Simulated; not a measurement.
## ZnSiP2, pressure series

Base system: ZnSiP2 in the chalcopyrite structure (space group I-42d, No. 122; a = 5.419 Å, c = 10.539 Å).

Cell and atoms are relaxed at each pressure.

The values are results of PBE, no spin-orbit coupling, not measurements.

```csv
variant,density,band gap
base,3.34 g/cm³,1.36 eV
pressure 1.8 GPa,3.41 g/cm³,1.31 eV
pressure 4.2 GPa,3.49 g/cm³,1.25 eV
pressure 9 GPa,3.64 g/cm³,1.14 eV
```

Load acts through the strain it causes; cell and atoms are relaxed under it. No phonon test of stability was made. No other phases were tried under pressure.
